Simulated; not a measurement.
Start of a relaxation of (BeTe)15/(ZnSe)3 zinc blende (001) superlattice on BeTe:

```xyz
36
Lattice="4.0051 0.0000 0.0000 0.0000 4.0051 0.0000 0.0000 0.0000 51.1728" Properties=species:S:1:pos:R:3 pbc="T T T"
Be     0.0000     0.0000     0.0000
Te     2.0026     0.0000     1.4158
Be     2.0026     2.0026     2.8316
Te     0.0000     2.0026     4.2474
Be     0.0000     0.0000     5.6632
Te     2.0026     0.0000     7.0790
Be     2.0026     2.0026     8.4948
Te     0.0000     2.0026     9.9106
Be     0.0000     0.0000    11.3264
Te     2.0026     0.0000    12.7422
Be     2.0026     2.0026    14.1580
Te     0.0000     2.0026    15.5738
Be     0.0000     0.0000    16.9896
Te     2.0026     0.0000    18.4053
Be     2.0026     2.0026    19.8211
Te     0.0000     2.0026    21.2369
Be     0.0000     0.0000    22.6527
Te     2.0026     0.0000    24.0685
Be     2.0026     2.0026    25.4843
Te     0.0000     2.0026    26.9001
Be     0.0000     0.0000    28.3159
Te     2.0026     0.0000    29.7317
Be     2.0026     2.0026    31.1475
Te     0.0000     2.0026    32.5633
Be     0.0000     0.0000    33.9791
Te     2.0026     0.0000    35.3949
Be     2.0026     2.0026    36.8107
Te     0.0000     2.0026    38.2265
Be     0.0000     0.0000    39.6423
Te     2.0026     0.0000    41.0581
Zn     2.0026     2.0026    42.4909
Se     0.0000     2.0026    43.9407
Zn     0.0000     0.0000    45.3905
Se     2.0026     0.0000    46.8403
Zn     2.0026     2.0026    48.2901
Se     0.0000     2.0026    49.7400
```

Level of theory: PBE (plane waves to 420 eV, PAW). Scalar-relativistic, without spin–orbit coupling. Its k-point mesh 6×6×1, Fermi–Dirac width 0.01 eV.

Held fixed: cell quantities a, b, angles; free forces relaxed under 0.02 eV/Å.

Q: What does it relax into, and how much energy is released?

A: The energy falls by 0.329 eV, and the end has space group Pmm2, which the start had and the run cannot lower.

```xyz
36
Lattice="4.0051 0.0000 0.0000 0.0000 4.0051 0.0000 0.0000 0.0000 51.1816" Properties=species:S:1:pos:R:3 pbc="T T T"
Be     0.0000     0.0000    -0.0305
Te     2.0026     0.0000     1.3879
Be     2.0026     2.0026     2.8001
Te     0.0000     2.0026     4.2158
Be     0.0000     0.0000     5.6311
Te     2.0026     0.0000     7.0464
Be     2.0026     2.0026     8.4619
Te     0.0000     2.0026     9.8774
Be     0.0000     0.0000    11.2930
Te     2.0026     0.0000    12.7084
Be     2.0026     2.0026    14.1240
Te     0.0000     2.0026    15.5395
Be     0.0000     0.0000    16.9550
Te     2.0026     0.0000    18.3704
Be     2.0026     2.0026    19.7859
Te     0.0000     2.0026    21.2012
Be     0.0000     0.0000    22.6166
Te     2.0026     0.0000    24.0319
Be     2.0026     2.0026    25.4472
Te     0.0000     2.0026    26.8624
Be     0.0000     0.0000    28.2776
Te     2.0026     0.0000    29.6927
Be     2.0026     2.0026    31.1079
Te     0.0000     2.0026    32.5229
Be     0.0000     0.0000    33.9380
Te     2.0026     0.0000    35.3529
Be     2.0026     2.0026    36.7678
Te     0.0000     2.0026    38.1829
Be     0.0000     0.0000    39.6029
Te     2.0026     0.0000    40.9981
Zn     2.0026     2.0026    42.6886
Se     0.0000     2.0026    44.1414
Zn     0.0000     0.0000    45.5972
Se     2.0026     0.0000    47.0496
Zn     2.0026     2.0026    48.5013
Se     0.0000     2.0026    49.9707
```
